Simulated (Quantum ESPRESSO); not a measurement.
# How a calculation on the (101) slab of Pb (cut from a parent of space group no. 225; 12 atoms in the cell) responds to its settings

```xyz
12
Lattice="5.1108 0.0000 0.0000 0.0000 7.2277 0.0000 0.0000 0.0000 22.8203" Properties=species:S:1:pos:R:3 pbc="T T T"
Pb     0.0000     4.5173     8.7640
Pb     2.5554     2.7104     7.0000
Pb     0.0000     0.9035     8.7640
Pb     2.5554     6.3242     7.0000
Pb     0.0000     0.9035    12.2922
Pb     2.5554     6.3242    10.5281
Pb     0.0000     4.5173    12.2922
Pb     2.5554     2.7104    10.5281
Pb     0.0000     4.5173    15.8203
Pb     2.5554     2.7104    14.0563
Pb     0.0000     0.9035    15.8203
Pb     2.5554     6.3242    14.0563
```

Base run A: PBE, GBRV 1.5 ultrasoft (PBE) pseudopotentials (Quantum ESPRESSO), self-consistent single point.

Its settings: ecutwfc = 40 Ry; ecutrho = 200 Ry; occupations = smearing; smearing = marzari-vanderbilt; degauss = 0.0147 Ry; potentials = {Pb: pb_pbe_v1.uspp.F.UPF}; K_POINTS = automatic 4 3 1 0 0 0; tefield = true; dipfield = true; edir = 3; emaxpos = 0.97; eopreg = 0.05; eamp = 0; conv_thr = 1e-10 Ry; mixing_beta = 0.3.

The starting cell comes from a database of computed structures (which also holds hypothetical and non-ambient phases and stackings), without a prior relaxation at this level. The slab is cut from that crystal, and its faces are unrelaxed. Its lattice was rescaled in the plane by a random factor within 2.5 % of one.

ΔF is the free energy per atom less that of run A. 

Run A gave: largest force (eV/Å) 0.417; k-points 7.

In runs B to E the 2 further keys are assume_isolated: default → 2D, which cuts off the Coulomb interaction between periodic images of the slab and takes the place of run A's dipole correction, and tstress: default → true, which only adds the stress to the output.

Runs:
- B: vacuum of 18.8 angstrom (first run: 14 Å); tefield: true → default; dipfield: true → default; edir: 3 → default; emaxpos: 0.97 → default; eopreg: 0.05 → default; eamp: 0 → default; and 2 further keys
- C: vacuum of 22.8 angstrom (first run: 14 Å); tefield: true → default; dipfield: true → default; edir: 3 → default; emaxpos: 0.97 → default; eopreg: 0.05 → default; eamp: 0 → default; and 2 further keys
- D: vacuum of 26.8 angstrom (first run: 14 Å); tefield: true → default; dipfield: true → default; edir: 3 → default; emaxpos: 0.97 → default; eopreg: 0.05 → default; eamp: 0 → default; and 2 further keys
- E: vacuum of 32.8 angstrom (first run: 14 Å); tefield: true → default; dipfield: true → default; edir: 3 → default; emaxpos: 0.97 → default; eopreg: 0.05 → default; eamp: 0 → default; and 2 further keys

Q: What does run B change against A?

A: The free energy rises by 1.4 meV/atom and the largest force goes from 0.417 to 0.435 eV/Å. This is an artefact: the 2D cutoff needs a cell about twice as high as the slab with its electron tails, and run B's is slightly too short. With more vacuum (runs C to E) the shift all but vanishes.

| run | ΔF (meV/atom) | largest force (eV/Å) | k-points |
|---|---|---|---|
| A | 0.00 | 0.417 | 7 |
| B | 1.42 | 0.435 | 6 |
| C | 0.05 | 0.418 | 6 |
| D | 0.02 | 0.417 | 6 |
| E | 0.02 | 0.417 | 6 |
